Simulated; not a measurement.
Input:

```
CELL_PARAMETERS angstrom
      5.94851     0.00000     0.00000
      0.00000     5.94851     0.00000
      0.00000     0.00000     5.94851
ATOMIC_POSITIONS crystal
  H  0.00000 0.00000 0.00000
  Sn 0.50000 0.50000 0.50000
  I  0.00000 0.50000 0.50000
  I  0.50000 0.50000 0.00000
  I  0.50000 0.00000 0.50000
```

Spin-polarised, with starting moments of sign H+ Sn0 I0 I0 I0.

Method: r2SCAN (PAW, no SOC), earlier PAW set. Γ-centred 8×8×8 mesh, Fermi–Dirac width 0.05 eV.

Q: Estimate the largest site moment.

A: 0.95 μB.

Q: Estimate the band gap.

A: Zero.

Q: Predict the space group.

A: Pm-3m (No. 221).

Other magnetic orders, which the real material may have, were not ruled out. Whether these cells are dynamically stable was not tested. The cell was made from CsSnI3 by this change: Cs → H; the result is a hypothetical phase, not in the database extracts checked. Many cubic perovskites are stable only at high temperature; tilts and polar distortions were not tested.
